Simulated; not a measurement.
Consider the strain energy of MgSe, cell A over cell B. The value is E(A) − E(B), in meV per atom.

A: MgSe (wurtzite, P6₃mc), 4 atoms in the cell, strained: lattice held at the given values; this is a cell whose start was taken from, or built on, an entry of a structure database, and that this text hasn't matched to a measured one, k-point mesh 8×8×5 on the run's own vectors.
```
CELL_PARAMETERS angstrom
      4.39033     0.00000     0.00000
     -2.19516     3.80214     0.00000
      0.00000     0.00000     6.68039
ATOMIC_POSITIONS crystal
  Mg 0.66667 0.33333 0.49214
  Mg 0.33333 0.66667 0.99214
  Se 0.66667 0.33333 0.88286
  Se 0.33333 0.66667 0.38286
```

B: MgSe (wurtzite, P6₃mc), 4 atoms in the cell, strained: lattice held at the given values; this is a cell whose start was taken from, or built on, an entry of a structure database, and that this text hasn't matched to a measured one, k-point mesh 8×8×5 on the run's own vectors.
```
CELL_PARAMETERS angstrom
      4.22147     0.00000     0.00000
     -2.11073     3.65590     0.00000
      0.00000     0.00000     6.81672
ATOMIC_POSITIONS crystal
  Mg 0.66667 0.33333 0.49819
  Mg 0.33333 0.66667 0.99819
  Se 0.66667 0.33333 0.87681
  Se 0.33333 0.66667 0.37681
```

Plane-wave PAW calculations with the program, its PAW set soft_1, cutoff 420 eV, 500 eV for r2SCAN. The structures are at rest with PBE, within the held lattices; other levels are single points on them. HSE06 runs on coarser k-point meshes, mended by the PBE difference between the two meshes. Neutral cells; Fermi-Dirac smearing of at most 0.05 eV in the solids, energies taken to zero width. The lattices are those relaxed with PBE or held as stated, so at other levels the solids can be strained, which adds to the spread. A dispersion term (D3(BJ), or D4 for r2SCAN) was computed beside these levels and is taken off wherever the name lacks it. Space groups of crystals are read within 0.01 Å. Static lattices, no vibrational contributions.

Question: What value does PBE give?

Answer: 10 meV/atom for A less B, so MgSe (wurtzite, P6₃mc) (B) lies lower.

Question: List the value at the remaining levels and say how far they part.

Answer: 
```csv
Level,value (meV/atom),less PBE
r2SCAN,22,12
HSE06,20,10
```

The levels shown span 12 meV/atom, from PBE (10) to r2SCAN (22).
